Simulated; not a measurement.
A structure of rock-salt SrO (1 1 1) on 3C silicon carbide (1 1 1) (film strained to the substrate, faces as cut) off equilibrium:

```yaml
crystal:
  lattice:
    - [6.19426, 0.00000, 0.00557]
    - [3.09713, 5.36438, 0.01008]
    - [2.86388, 1.37886, 28.22485]
  atoms:
    - { symbol: C, position: [0.42640, 0.00690, 0.07266] }
    - { symbol: C, position: [0.92465, 0.00592, 0.07266] }
    - { symbol: C, position: [0.42503, 0.50568, 0.07274] }
    - { symbol: C, position: [0.92550, 0.50560, 0.07124] }
    - { symbol: C, position: [0.06155, 0.64880, 0.16171] }
    - { symbol: C, position: [0.56284, 0.64894, 0.16171] }
    - { symbol: C, position: [0.06188, 0.14975, 0.16159] }
    - { symbol: C, position: [0.56216, 0.14915, 0.16190] }
    - { symbol: C, position: [0.69919, 0.29206, 0.25110] }
    - { symbol: C, position: [0.19897, 0.29216, 0.25086] }
    - { symbol: C, position: [0.69868, 0.79215, 0.25149] }
    - { symbol: C, position: [0.19895, 0.79227, 0.25132] }
    - { symbol: C, position: [0.33406, 0.93830, 0.34060] }
    - { symbol: C, position: [0.83590, 0.93526, 0.34040] }
    - { symbol: C, position: [0.33614, 0.43274, 0.33961] }
    - { symbol: C, position: [0.83870, 0.43264, 0.33970] }
    - { symbol: C, position: [0.97588, 0.57362, 0.42711] }
    - { symbol: C, position: [0.47432, 0.57853, 0.42555] }
    - { symbol: C, position: [0.97073, 0.07997, 0.43023] }
    - { symbol: C, position: [0.47204, 0.07997, 0.43012] }
    - { symbol: C, position: [0.62588, 0.17925, 0.52813] }
    - { symbol: C, position: [0.10900, 0.21549, 0.52177] }
    - { symbol: C, position: [0.62375, 0.70727, 0.51459] }
    - { symbol: C, position: [0.12353, 0.70344, 0.51341] }
    - { symbol: Si, position: [0.76639, 0.84613, 0.04957] }
    - { symbol: Si, position: [0.26618, 0.84569, 0.05218] }
    - { symbol: Si, position: [0.76423, 0.34367, 0.04959] }
    - { symbol: Si, position: [0.26768, 0.34524, 0.04958] }
    - { symbol: Si, position: [0.40208, 0.48778, 0.14170] }
    - { symbol: Si, position: [0.90229, 0.48793, 0.14091] }
    - { symbol: Si, position: [0.40247, 0.98800, 0.14165] }
    - { symbol: Si, position: [0.90201, 0.98774, 0.14163] }
    - { symbol: Si, position: [0.03951, 0.13112, 0.22944] }
    - { symbol: Si, position: [0.53978, 0.13081, 0.22968] }
    - { symbol: Si, position: [0.03909, 0.63159, 0.22959] }
    - { symbol: Si, position: [0.53964, 0.63129, 0.22959] }
    - { symbol: Si, position: [0.67530, 0.77331, 0.31920] }
    - { symbol: Si, position: [0.17806, 0.77342, 0.31907] }
    - { symbol: Si, position: [0.67654, 0.27422, 0.31870] }
    - { symbol: Si, position: [0.17672, 0.27375, 0.31843] }
    - { symbol: Si, position: [0.31840, 0.41977, 0.40779] }
    - { symbol: Si, position: [0.80547, 0.41963, 0.40790] }
    - { symbol: Si, position: [0.31602, 0.91028, 0.40893] }
    - { symbol: Si, position: [0.81396, 0.91639, 0.40754] }
    - { symbol: Si, position: [0.96090, 0.03789, 0.49696] }
    - { symbol: Si, position: [0.46268, 0.03906, 0.49674] }
    - { symbol: Si, position: [0.95355, 0.55966, 0.49364] }
    - { symbol: Si, position: [0.44338, 0.55311, 0.53063] }
    - { symbol: O, position: [0.65746, 0.06072, 0.57223] }
    - { symbol: O, position: [0.07036, 0.23503, 0.56976] }
    - { symbol: O, position: [0.39385, 0.58753, 0.58969] }
    - { symbol: O, position: [0.37544, 0.23596, 0.68181] }
    - { symbol: O, position: [0.70759, 0.58916, 0.67870] }
    - { symbol: O, position: [0.03658, 0.91653, 0.68030] }
    - { symbol: O, position: [0.00357, 0.55043, 0.78832] }
    - { symbol: O, position: [0.33470, 0.88393, 0.78851] }
    - { symbol: O, position: [0.66852, 0.21965, 0.78815] }
    - { symbol: O, position: [0.63440, 0.85543, 0.89745] }
    - { symbol: O, position: [0.96352, 0.19092, 0.89746] }
    - { symbol: O, position: [0.29912, 0.51982, 0.89720] }
    - { symbol: Sr, position: [0.99793, 0.63185, 0.60546] }
    - { symbol: Sr, position: [0.37919, 0.93769, 0.62249] }
    - { symbol: Sr, position: [0.72708, 0.26527, 0.63089] }
    - { symbol: Sr, position: [0.69012, 0.89600, 0.73039] }
    - { symbol: Sr, position: [0.02558, 0.23861, 0.73048] }
    - { symbol: Sr, position: [0.34706, 0.57043, 0.72782] }
    - { symbol: Sr, position: [0.31955, 0.20588, 0.83907] }
    - { symbol: Sr, position: [0.65209, 0.53617, 0.83896] }
    - { symbol: Sr, position: [0.98387, 0.87129, 0.83892] }
    - { symbol: Sr, position: [0.94898, 0.50897, 0.94891] }
    - { symbol: Sr, position: [0.28242, 0.84190, 0.94584] }
    - { symbol: Sr, position: [0.61506, 0.17539, 0.94868] }
```

Level of theory: PBE (plane waves to 420 eV, PAW). No spin–orbit coupling; the runs are not spin-polarised. Its k-point mesh 4×4×1, Fermi–Dirac width 0.05 eV.

### Question
What forces act on the atoms (eV/Å, in the order given), and what is the pressure?

### Answer
```csv
atom,Fx,Fy,Fz
C1,0.093,0.019,0.782
C2,0.081,-0.083,0.615
C3,-0.083,0.131,0.612
C4,-0.075,-0.051,0.732
C5,0.033,0.029,0.798
C6,-0.050,0.024,0.805
C7,0.005,-0.058,0.815
C8,0.016,0.003,0.762
C9,-0.007,-0.011,0.225
C10,0.011,-0.009,0.305
C11,-0.014,-0.002,0.206
C12,0.009,-0.006,0.184
C13,-0.003,-0.433,0.221
C14,-0.007,0.007,0.116
C15,0.384,0.233,0.341
C16,-0.386,0.238,0.322
C17,-0.020,0.260,-0.031
C18,0.031,0.304,0.510
C19,-0.043,-0.038,-0.188
C20,-0.016,-0.058,-0.206
C21,0.104,0.803,-1.311
C22,0.103,0.161,-2.008
C23,0.347,0.083,-0.482
C24,-0.457,0.127,-0.502
Si25,0.016,-0.405,-0.489
Si26,0.188,0.149,0.936
Si27,0.105,0.098,-0.491
Si28,-0.339,0.127,-0.452
Si29,-0.037,0.126,-1.314
Si30,-0.046,-0.046,-1.459
Si31,-0.003,-0.017,-1.432
Si32,0.096,-0.058,-1.331
Si33,-0.038,0.024,-0.234
Si34,0.049,0.025,-0.200
Si35,-0.027,-0.005,-0.206
Si36,0.016,-0.041,-0.231
Si37,0.162,0.083,-0.344
Si38,-0.171,0.080,-0.332
Si39,-0.002,-0.146,-0.427
Si40,0.001,0.002,-0.145
Si41,-1.201,-0.634,-0.053
Si42,1.205,-0.647,-0.062
Si43,0.010,1.257,-0.166
Si44,0.002,-0.058,-0.008
Si45,0.392,0.259,-0.279
Si46,-0.418,0.520,-0.197
Si47,0.119,-1.131,0.309
Si48,-0.118,-0.920,0.144
O49,-0.080,-0.624,1.947
O50,-0.072,0.288,1.909
O51,-0.036,-0.072,0.418
O52,0.048,-0.169,0.032
O53,-0.060,0.003,-0.165
O54,0.024,0.216,-0.050
O55,-0.009,0.006,0.088
O56,0.010,0.017,0.096
O57,0.012,-0.016,0.102
O58,-0.173,0.016,0.106
O59,0.094,-0.105,0.088
O60,0.071,0.089,0.019
Sr61,0.433,-0.021,0.269
Sr62,0.004,0.037,0.259
Sr63,-0.319,0.014,0.025
Sr64,0.027,0.030,0.174
Sr65,-0.048,-0.049,0.163
Sr66,0.032,0.003,0.237
Sr67,-0.010,-0.006,-0.194
Sr68,-0.017,0.015,-0.182
Sr69,0.037,0.001,-0.179
Sr70,0.157,0.127,0.161
Sr71,-0.200,-0.157,-0.464
Sr72,0.058,0.045,-0.016
```

Pressure: 3.44 GPa.
